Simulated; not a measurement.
**Relaxation of the atoms of InAgSe2 (I-42d, 8 atoms in the cell) at several settings**

```
InAgSe2
1.0
   -3.03595     3.03595     5.90059
    3.03595    -3.03595     5.90059
    3.03595     3.03595    -5.90059
In Ag Se
2 2 4
Direct
  0.25000   0.75000   0.50000
  0.50000   0.50000   0.00000
  0.00000   0.00000   0.00000
  0.75000   0.25000   0.50000
  0.61885   0.62500   0.49385
  0.37500   0.86885   0.99385
  0.13115   0.12500   0.50615
  0.87500   0.38115   0.00615
```

Base: PBE run with an electronic-structure code. Its settings: basis.ecutwfc = 420 eV; kpoints.mp_grid.grid = 5 5 5; hamiltonian.xc = pbe; hamiltonian.pseudopotentials = {kind: paw} (the program's default PAW files); scf.occupations.method = cold; scf.occupations.width = 0.05 eV. Starting volume 27.19 Å³ per atom.

Each line gives the change from the base single point and the result:

- atoms moved at random; relax: default → atoms; relax.f_tol: default → 0.1 eV/Å: pressure 3.28 GPa; largest force (vector length) 0.003 eV/Å; relaxation steps 3; free energy against the base single point -2.0 meV/atom.
- atoms moved at random; relax: default → atoms; relax.f_tol: default → 0.03 eV/Å: pressure 3.28 GPa; largest force (vector length) 0.003 eV/Å; relaxation steps 4; free energy against the base single point -2.0 meV/atom.
- atoms moved at random; scf.convergence.dr2_threshold: default (1e-07 eV) → 0.001 eV; relax: default → atoms; relax.f_tol: default → 0.03 eV/Å: pressure 3.28 GPa; largest force (vector length) 0.005 eV/Å; relaxation steps 3; free energy against the base single point -1.9 meV/atom.

The starting cell comes from a database of computed structures (which also holds hypothetical and non-ambient phases and stackings), without a prior relaxation at this level. Its lattice was rescaled by a random factor within 2.5 % of one. The program's pressure includes its estimate of the finite-basis (Pulay) stress. The run gives no clean gap (levels at the Fermi energy touch, overlap or are partly filled at this smearing), which alone does not show that the compound is a metal.

Keys are those of the program.
